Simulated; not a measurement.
**(AlN)n/(ZnO)m (11-20) superlattices, wurtzite type**

Atoms and period relaxed at a fixed in-plane lattice; gaps on the mesh and listed points. Materials are held in the type named, stable or not.

All values below come from PBE (plane waves to 420 eV, PAW). Spin–orbit coupling is left out; PBE gaps are too small against experiment.

```tsv
n/m	in-plane lattice	period (Å)	PBE gap (eV)
(1) 7/7	AlN	23.00	1.29
(2) 1/9	GaN	16.46	1.01
(3) 3/3	GaN	9.55	1.74
(4) 5/1	GaN	9.31	…
(5) 7/7	GaN	22.36	…
(6) 8/2	GaN	15.57	2.64
(7) 1/3	ZnO	6.39	0.99
(8) 2/8	ZnO	16.11	1.17
(9) 3/5	ZnO	12.73	1.32
(10) 4/2	ZnO	9.33	2.35
(11) 7/7	ZnO	22.13	1.29
```

Question: Fill in the missing entries.

Answer: 
- (5) 7/7, PBE gap (eV): 1.39
- (4) 5/1, PBE gap (eV): 2.68
